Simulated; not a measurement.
**Response to strain in PbF2**

Take PbF2 (space group Pnma, No. 62) as the base.

```xyz
12
Lattice="6.4071 0.0000 0.0000 0.0000 3.8641 0.0000 0.0000 0.0000 7.6639" Properties=species:S:1:pos:R:3 pbc="T T T"
Pb     1.6437     0.9660     6.8690
Pb     4.7635     2.8981     0.7949
Pb     1.5599     2.8981     3.0371
Pb     4.8472     0.9660     4.6268
F      3.0562     0.9660     1.1607
F      3.3509     2.8981     6.5032
F      0.1473     2.8981     4.9927
F      6.2598     0.9660     2.6712
F      4.1068     2.8981     3.3151
F      2.3004     0.9660     4.3488
F      5.5039     0.9660     7.1470
F      0.9032     2.8981     0.5169
```

Cartesian axes are those of the cell as printed.

Strains are applied to the cell and any free atomic positions relax; under biaxial strain the out-of-plane vector relaxes too.

Level of theory: PBEsol (PAW, without spin-orbit coupling).

Notes on the quantities. pressure: mean of the normal stresses, compression positive.

```tsv
case	band gap	smallest direct gap	pressure	shortest interatomic distance	width of the top valence band
base	4.22 eV	4.46 eV	0.0 kbar	2.412 Å	0.62 eV
biaxial strain −1.71 %, plane normal [001], relaxed out of plane	4.18 eV	4.47 eV	10.9 kbar	2.441 Å	0.65 eV
biaxial strain +1.67 %, plane normal [001], relaxed out of plane	4.25 eV	4.46 eV	-9.0 kbar	2.391 Å	0.60 eV
isotropic strain −4.61 %	3.74 eV	4.00 eV	120.3 kbar	2.374 Å	0.69 eV
```

With Pb present, leaving out spin-orbit coupling can change the band edges. Semilocal Kohn–Sham gaps tend to fall short of experiment. Whether these cells are dynamically stable was not tested.
